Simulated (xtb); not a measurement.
xtb 6.7.1, GFN2-xTB: Mo(O)(OH)2(OMe)2 (C[O][Mo](=[O])([OH])([OH])[O]C), 16 atoms. The geometry is a generated start, not checked to be a minimum at this level.

| Property | Value |
|---|---|
| method | GFN2-xTB |
| --acc | 1 (default) |
| --etemp (K) | 300 (default) |
| detailed input (--input) | none: ANC optimiser, Lindh (1995) Hessian, microcycle=20, maxdispl=1.0, hlow=0.01 (default) |
| basis functions | 46 |
| valence electrons | 52 |

```xyz
16

Mo    -0.7398    -0.0138     0.2622
O     -1.0833    -1.4474     1.0364
O     -2.0912     0.0126    -0.9563
H     -2.6061    -0.3832    -1.6622
O     -1.7410     1.2223     1.1464
H     -2.6382     1.5394     1.2823
O      0.6525     0.5953     1.1312
C      1.6253     0.9971     2.0268
H      2.5959     0.5655     1.7423
H      1.7130     2.0925     2.0342
H      1.3607     0.6488     3.0348
O      0.3554    -0.5202    -1.0707
C      0.6017    -1.1895    -2.2605
H     -0.2720    -1.1066    -2.9273
H      1.4765    -0.7626    -2.7696
H      0.7907    -2.2501    -2.0498
```

Charge 0 and multiplicity 1 are set for this test and not shown to be the ground state.

The structure is relaxed from this start with --opt LEVEL for the levels crude, sloppy, loose, lax, normal, tight, vtight, extreme, once each. Up to the end of the extreme run atoms move by at most 0.80 Å along an axis.

### Question
Which level is enough to come within 1 meV of the tightest end point?

### Answer
vtight: 131 cycles against 131, ending 0.000 meV above.

```
level    cycles  energy above the extreme run (meV)  gradient norm (eV/Å)
-------  ------  ----------------------------------  --------------------
crude         1                                  54                  0.13
sloppy        1                                  54                  0.13
loose         1                                  54                  0.13
lax           1                                  54                  0.13
normal       38                                  32                 0.040
tight        43                                  32                 0.034
vtight      131                          under 0.01                0.0022
extreme     131                                   —                0.0022
```
